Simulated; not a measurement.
**SnSe2: shear stress against shear**

SnSe2 (1T layered, P-3m1, 25.570 Å³/atom and stress up to 0.01 GPa in the relaxed cell, c along z) under an engineering shear γ in the xz plane. PBE-D3(BJ) in a plane-wave DFT program (PAW, default set), 420 eV, 10×10×6 Γ-centred mesh, Fermi-Dirac smearing 0.05 eV; ions are relaxed, or left where forces stay under 0.02 eV/Å, within the symmetry of each cell. Stress is positive for a compressed cell.

Here s stands for strain and y for shear stress.

```csv
strain (%),shear stress (GPa)
0.00,0.00
0.58,-0.06
1.14,-0.12
1.72,-0.18
4.00,?
```

Task: Using a straight line, estimate the missing y at s = 4.00 from the other rows, showing the fit.

Result: Means: s 0.86000, y -0.090. About the means, the sum of products is -0.17160 and the sum of squares of s is 1.6360; the slope is their ratio. Least squares gives y = 0.000 - 0.1049·s. Residuals (row less fit): 0.000, 0.001, 0.000, 0.000; standard error 0.001 (degrees of freedom: 2). The slope gives the elastic constant C44 = 10.49 ± 0.06 GPa (± standard error of the fit, which holds the terms cut off). At the withheld row, y = 0.000 - 0.1049 × 4.00 = -0.420 GPa. The calculation gives -0.43 GPa, 0.010 GPa below the prediction (2.3 % of the range of y in the table). The row lies outside the fitted rows, so this is an extrapolation. The scatter of the fitted rows lies at the last printed digit.

Rows are the converged runs of the series near zero and its far end, less any whose ions stayed unrelaxed beside relaxed ones; series whose fitted rows scatter by over a few per cent of the range, as at a crossing or softening among them, aren't shown in this form. Most that stay on the fit to the last digits aren't either.
